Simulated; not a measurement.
Take SnO (space group P4/nmm, No. 129; a = 3.769 Å, c = 4.557 Å; layered, stacked along the Cartesian z axis; relaxed with 0.1 eV smearing) as the base. Axes: x, y, z lie along a, b, c of the conventional cell.

Calculations: PBEsol-D3(BJ) (PAW, no spin-orbit coupling).

For the base:

* **Pressure**: 0.0 GPa

It is then changed as follows: tensile biaxial strain of 0.60 % in the plane normal to [001], as in epitaxy on a mismatched substrate; the out-of-plane cell vector and the atoms relax.

Question: How does this affect the out-of-plane strain and pressure?

Answer: The out-of-plane strain is -0.39 %; the pressure (mean of the normal stresses, compression positive) goes from zero to -0.7 GPa.

No phonon test of stability was made. The final runs are not spin-polarised.
